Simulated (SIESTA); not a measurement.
```
Sc
1.0
    3.31993     0.00000     0.00000
   -1.65996     2.87514     0.00000
    0.00000     0.00000    32.50032
Sc
8
Cartesian
  1.65997   0.95838   9.64291
  0.00000   1.91676   6.99998
  1.65997   0.95838  14.92870
  0.00000   1.91676  12.28584
  1.65997   0.95838  20.21449
  0.00000   1.91676  17.57162
  1.65997   0.95838  25.50034
  0.00000   1.91676  22.85741
```

Computed with GGA PBE, numerical atomic orbitals DZP, PseudoDojo PBE standard norm-conserving potentials (rewritten from UPF to PSML) run with SIESTA.

The set-up and first iterations of a SIESTA log for a (001) slab of Sc (cut from a parent of space group no. 194; 8 atoms in the cell):

```
reinit: Reading from file input.fdf

reinit: System Name: Sc
reinit: System Label: Sc

coor:   Atomic-coordinates input format  =     Cartesian coordinates
coor:                                          (in units of alat)

siesta: Atomic coordinates (Bohr) and species
siesta:      3.13688   1.81108  18.22246  1        1
siesta:     -0.00000   3.62216  13.22805  1        2
siesta:      3.13688   1.81108  28.21115  1        3
siesta:     -0.00000   3.62216  23.21687  1        4
siesta:      3.13688   1.81108  38.19984  1        5
siesta:     -0.00000   3.62216  33.20556  1        6
siesta:      3.13688   1.81108  48.18866  1        7
siesta:     -0.00000   3.62216  43.19425  1        8

siesta: System type = slab

initatomlists: Number of atoms, orbitals, and projectors:      8   152   144

siesta: ******************** Simulation parameters ****************************
redata: Spin configuration                          = none
   [... lines left out ...]
diag: Use parallel 2D distribution                  =   F
diag: Parallel block-size                           = 64
diag: Parallel distribution                         =     1 x     1
diag: Used triangular part                          = Lower
diag: Absolute tolerance                            =  0.100E-15
diag: Orthogonalization factor                      =  0.100E-05
diag: Memory factor                                 =  1.0000

superc: Internal auxiliary supercell:     7 x     7 x     1  =      49
superc: Number of atoms, orbitals, and projectors:    392   7448   7056

                        Single-point calculation

superc: Internal auxiliary supercell:     7 x     7 x     1  =      49
superc: Number of atoms, orbitals, and projectors:    392   7448   7056

outcell: Unit cell vectors (Ang):
        3.319930    0.000000    0.000000
       -1.659965    2.875144    0.000000
        0.000000    0.000000   32.500323

outcell: Cell vector modules (Ang)   :    3.319930    3.319930   32.500323
outcell: Cell angles (23,13,12) (deg):     90.0000     90.0000    120.0000
outcell: Cell volume (Ang**3)        :    310.2246
new_DM -- step:     1
Initializing Density Matrix...

Attempting to read DM from file... Failed...
DM filled with atomic data:

InitMesh: MESH = 36 x 36 x 400 = 518400
InitMesh: Mesh cutoff (required, used) =   400.000   418.646 Ry

stepf: Fermi-Dirac step function
        iscf     Eharris(eV)        E_KS(eV)     FreeEng(eV)     dDmax    Ef(eV) dHmax(eV)
   scf:    1   -10282.031063   -10460.072283   -10460.504410  1.685479 -5.043411 60.493893
   scf:    2     7812.446101    -4809.012253    -4809.075770  2.446291 -6.899220566.488913
   scf:    3   -11760.493699   -10414.321288   -10414.848250  2.153319 -4.358210 90.329776
   scf:    4   -10278.309372   -10350.609529   -10351.055619  0.081765 -4.343544113.765715
   scf:    5   -10389.291386   -10515.460404   -10516.015252  0.235606 -4.645764 28.839667
```

Task: How does the run end?

Result: The run ended unconverged after 150 iterations. It gives no final result for the task that was set. The log goes on:

```
   [... 141 lines left out ...]
   scf:  147   -10530.322956   -10530.322927   -10530.935829  0.000065 -4.724990  0.007772
   scf:  148   -10530.322924   -10530.322927   -10530.935830  0.000033 -4.724990  0.002263
   scf:  149   -10530.322912   -10530.322919   -10530.935830  0.000027 -4.724974  0.003194
   scf:  150   -10530.322916   -10530.322918   -10530.935830  0.000020 -4.724972  0.002735
SCF_NOT_CONV: SCF did not converge in maximum number of steps (required).
SCF_NOT_CONV: SCF did not converge in maximum number of steps (required).
Geom step, scf iteration, dDmax, dHmax:    0   150      0.000020     0.000201
Geom step, scf iteration, dDmax, dHmax:    0   150      0.000020     0.000201

ABNORMAL_TERMINATION
ABNORMAL_TERMINATION
Stopping Program from Node:    0
Stopping Program from Node:    0
```

The starting cell has typed, rounded lattice constants, without a prior relaxation at this level. The slab is cut from that crystal, and its faces are unrelaxed. Its lattice was rescaled by up to half a per cent. Values carry the incompleteness of an atom-centred basis.

The run was DFT, GGA PBE, numerical atomic orbitals DZP, PseudoDojo PBE standard norm-conserving potentials (rewritten from UPF to PSML). Main settings of its input:

- XC.functional: GGA
- XC.authors: PBE
- potentials: PseudoDojo PBE standard
- PAO.BasisSize: DZP
- PAO.EnergyShift: 0.005 Ry
- MeshCutoff: 400 Ry
- kgrid.MonkhorstPack: 5 5 1
- OccupationFunction: FD
- ElectronicTemperature: 1160.45 K
- MaxSCFIterations: 150
- SCF.Mixer.Method: Pulay
- SCF.Mixer.Weight: 0.2
